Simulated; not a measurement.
A structure of wurtzite GaN, (10-10) cell, strained to SiC +3.0% (held in plane at the lattice of SiC strained by +3 %) off equilibrium:

```xyz
8
Lattice="3.1847 0.0000 0.0000 0.0000 5.2265 0.0000 0.0000 0.0000 5.6100" Properties=species:S:1:pos:R:3 pbc="T T T"
Ga     0.0000     0.0000     0.0000
N      0.0000     1.9651     0.0000
Ga     1.5923     2.6132     0.9350
N      1.5923     4.5784     0.9350
Ga     1.5923     0.0000     2.8050
N      1.5923     1.9651     2.8050
Ga     0.0000     2.6132     3.7400
N      0.0000     4.5784     3.7400
```

Level of theory: PBE (plane waves to 420 eV, PAW). Scalar-relativistic, without spin–orbit coupling. Its k-point mesh 10×6×6, Fermi–Dirac width 0.01 eV.

**Question.** What forces act on the atoms (eV/Å, in the order given), and what is the pressure?

**Answer.** 
| atom | Fx | Fy | Fz |
|---|---|---|---|
| Ga1 | 0.000 | -0.048 | -0.116 |
| N2 | 0.000 | 0.048 | -0.140 |
| Ga3 | 0.000 | -0.048 | 0.116 |
| N4 | 0.000 | 0.048 | 0.140 |
| Ga5 | 0.000 | -0.048 | -0.116 |
| N6 | 0.000 | 0.048 | -0.140 |
| Ga7 | 0.000 | -0.048 | 0.116 |
| N8 | 0.000 | 0.048 | 0.140 |

Pressure: 1.32 GPa.
